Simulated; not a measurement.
Results of r²SCAN (plane waves, PAW) for In3GaSbAs3 (model structure, Pmm2, No. 25, 8 atoms in the cell).

Numerical settings: plane-wave cutoff 560 eV, 14×14×6 k mesh (along the axes of the cell as run), Fermi–Dirac smearing 0.05 eV, scalar-relativistic PAW data made under PBE.

Cell (relaxed at this level):

```xyz
8
Lattice="4.3273 0.0000 0.0000 0.0000 4.3095 0.0000 0.0000 0.0000 12.2682" Properties=species:S:1:pos:R:3 pbc="T T T"
In     0.0000     0.0000     0.0532
As     2.1637     0.0000     1.5773
In     2.1637     2.1547     3.1143
As     0.0000     2.1547     4.6364
In     0.0000     0.0000     6.1693
As     2.1637     0.0000     7.7052
Ga     2.1637     2.1547     9.0370
Sb     0.0000     2.1547    10.5549
```

### Question
Predict the bulk modulus.

### Answer

- bulk modulus = 56.1 GPa

Note: the bulk modulus is −V dP/dV from two relaxed cells at ±2 % in volume; the relaxation could raise the start's symmetry but not lower it, so the cell can be a saddle point.

Spin–orbit coupling is not included.

The computed numbers hold no vibrational or temperature effects.

Cost on a shared machine: roughly 60 core-minutes.

A model structure was made by putting elements into a prototype or built by hand; it is no filed structure, need not be a known phase, and can be a saddle point held by its symmetry.

The program is an electronic-structure code.
